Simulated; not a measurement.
Defect: interstitial As in silicon strained by -1.5 % along x and y, z held, charge state +1. Calculation: PBE, PAW (plane waves to 420 eV).

64-site cell at the strained lattice (strain from the relaxed PBE one, atoms relaxed), a 2×2×2 k-point mesh shifted by half a step, smearing 0.01 eV, spin-restricted, no finite-size correction. Energies are static. The charge state is imposed; whether it is stable for some Fermi level was not computed. Sites that were not tried may lie lower. The start lies 0.13 eV above the lowest site run (PBE).

The step: As moves alone to another site; the atom moves 1.91 Å along (-0.25, 0.25, 0.00) of the unit cell; the moving atom starts with neighbours 5 Si at 2.43, Si at 2.44 Å and ends with 5 Si at 2.43, Si at 2.44 Å. On the band's own sampling the forward barrier is 0.57 eV. Harmonic modes of the moving As atom alone, all others held, come from finite differences of 0.015 Å. The saddle point's order was not checked, and it lies on a symmetry element of the cell, where a band can be held.

**Question.** Which three frequencies does the atom have at the start and at the saddle point?

**Answer.** start 3.3, 6.3, 6.5 THz; saddle point 2.7i, 6.4 and 6.8 THz.

**Question.** What attempt frequency and zero-point change of the barrier follow from these modes alone, and what classical rate at 700 K?

**Answer.** ν = (3.34 × 6.32 × 6.54) / (6.40 × 6.76) ≈ 3.2 THz. The zero-point energy changes the barrier by h/2 × (13.2 − 16.2) THz = -0.006 eV. The classical rate is ν exp(−0.57/0.0603) ≈ 3e8 s⁻¹. One atom's modes give a rough prefactor, not that of the whole cell.
